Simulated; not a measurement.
The parent structure is HfO$_{2}$ (space group P4_2/nmc, No. 137; a = 3.604 Å, c = 5.264 Å).

Level of theory: DFT with PBE, PAW potentials and a 420 eV plane-wave cutoff, without spin-orbit coupling.

Its conduction minimum is a single valley at Γ with mass 0.93 mₑ.

Modification: electron doping at 2.0×10^22 cm⁻³ (1.37 per cell), with a uniform compensating background at fixed cell and a 300 K Fermi–Dirac width.

Q: Where would a parabolic band put the Fermi level, and where does the calculation put it?

A: k_F = (3π²n)^(1/3) = 0.840 Å⁻¹, so ħ²k_F²/2m = 2.9 eV above the band edge at zero temperature. The calculation gives 0.70 eV (to 0.05 eV): the band is strongly non-parabolic or higher valleys fill at this density.

Carriers are added with a uniform compensating background; total energy and stress of such cells depend on the potential's zero and are not compared; many-body gap narrowing is missing at this level. Spin-orbit coupling, missing from the scalar runs, can matter with Hf. The levels and masses belong to the bands next to the band gap. Effective masses come from finite differences of ±0.01 Å⁻¹. No phonon test of stability was made. This is not the structure that HfO2 has at room temperature and ambient pressure.
